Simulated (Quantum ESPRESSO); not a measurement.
**Habitual settings against a tight run: NaMg6Al (Amm2, 8 atoms in the cell)**

Self-consistent single point.

```
CELL_PARAMETERS angstrom
      5.07342     0.00000     0.00000
      0.00000     3.16234     5.46092
      0.00000    -3.16234     5.46092
ATOMIC_POSITIONS crystal
  Na 0.50000 0.66820 0.66820
  Mg 0.00000 0.32907 0.83657
  Mg 0.00000 0.83657 0.32907
  Mg 0.00000 0.33304 0.33304
  Mg 0.50000 0.15958 0.67144
  Mg 0.50000 0.67144 0.15958
  Mg 0.50000 0.16550 0.16550
  Al 0.00000 0.83661 0.83661
```

Level of theory: PBEsol, SSSP 1.1.2 efficiency (PBE) pseudopotentials (plane waves; Quantum ESPRESSO).

Base settings: ecutwfc = 40 Ry; ecutrho = 320 Ry; occupations = smearing; smearing = marzari-vanderbilt; degauss = 0.0073499 Ry; input_dft = pbesol; K_POINTS = automatic 5 5 5 0 0 0; conv_thr = 1e-09 Ry; mixing_beta = 0.4.

Tight run (finer mesh or higher cutoff; not a proven limit): ecutwfc: 40 Ry → 56 Ry; ecutrho: 320 Ry → 448 Ry; conv_thr: 1e-09 Ry → 7.3e-11 Ry; K_POINTS: automatic 5 5 5 0 0 0 → automatic 7 7 7 0 0 0. It gave Fermi level (on the code's own zero) 4.02 eV; pressure 0.84 GPa; largest force (vector length) 0.038 eV/Å.

Quick runs, as changes from the base:
- A: the base itself
- B: ecutwfc: 40 Ry → 32 Ry; ecutrho: 320 Ry → 256 Ry; K_POINTS: automatic 5 5 5 0 0 0 → automatic 2 2 2 0 0 0
- C: ecutwfc: 40 Ry → 24 Ry; ecutrho: 320 Ry → 192 Ry; degauss: 0.0073499 Ry → 0.0147 Ry; K_POINTS: automatic 5 5 5 0 0 0 → automatic 1 1 1 0 0 0
- D: ecutwfc: 40 Ry → 28 Ry; ecutrho: 320 Ry → 224 Ry; smearing: marzari-vanderbilt → fermi-dirac; degauss: 0.0073499 Ry → 0.019992 Ry; K_POINTS: automatic 5 5 5 0 0 0 → automatic 4 4 4 1 1 1
- E: ecutwfc: 40 Ry → 20 Ry; ecutrho: 320 Ry → 100 Ry; smearing: marzari-vanderbilt → gaussian; degauss: 0.0073499 Ry → 0.0147 Ry; input_dft: pbesol → default; pseudopotentials: {Na: na_pbe_v1.5.uspp.F.UPF, Mg: Mg.pbe-n-kjpaw_psl.0.3.0.UPF, Al: Al.pbe-n-kjpaw_psl.1.0.0.UPF} → {Na: na_lda_v1.5.uspp.F.UPF, Mg: mg_lda_v1.4.uspp.F.UPF, Al: al_lda_v1.uspp.F.UPF}; K_POINTS: automatic 5 5 5 0 0 0 → automatic 2 2 2 0 0 0 [LDA (PZ)]
- F: K_POINTS: automatic 5 5 5 0 0 0 → automatic 4 4 4 0 0 0

Energies are extrapolated to zero smearing width, which holds to low order in the width alone (under cold and Methfessel-Paxton smearing the free energy itself is taken).

Dashes: energy of E, another energy zero; time of E, under 30 s.

† marks runs with another functional, U, potentials or spin treatment: their distance from the tight run is not a convergence error alone. The huge pressure miss of E is nonetheless mostly an artefact of its far too low cutoffs, not a property of LDA.

The count of work is k-points × plane waves × bands × iterations; it is no time. Core times come from one kind of shared machine and are given to one figure; runs under 30 s give none.

The starting cell comes from a database of computed structures (which also holds hypothetical and non-ambient phases and stackings), without a prior relaxation at this level. Its lattice was rescaled by a random factor within 2.5 % of one.

```tsv
run	energy less tight (meV/atom)	pressure less tight (GPa)	largest miss in a force vector (eV/Å)	count of work / tight	core time / tight (rough)
A	7.0	0.00	0.020	0.28	0.3
B	3.0	-0.20	0.231	0.048	0.1
C	228.5	-6.43	0.981	0.0043	0.06
D	39.2	-1.50	0.069	0.060	0.1
E†	–	-177.61	0.269	0.054	–
F	0.3	0.12	0.087	0.20	0.2
```

Among the runs at the tight run's level, the energy misses run from 0.3 to 228.5 meV/atom. F differs from A only by a coarser mesh, so its smaller energy miss is a chance of the mesh and no sign of better convergence; its forces are further off.
